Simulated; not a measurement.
# Energy of hypothetical CuPt-type RuAl (space group No. 166) less that of CsCl-type RuAl, by level of theory

No measured value is used here.

```json
[
 {"level (code)": "PBE", "value (meV/atom)": "284"},
 {"level (code)": "PBEsol", "value (meV/atom)": "295"},
 {"level (code)": "PBE-D3(BJ)", "value (meV/atom)": "308"},
 {"level (code)": "r²SCAN", "value (meV/atom)": "328"}
]
```

Each level is taken at its own relaxed cell. The program's density-functional and Hartree–Fock values are scalar-relativistic unless marked +SOC, with PAW data made under PBE.

The program is a code for electronic structure.
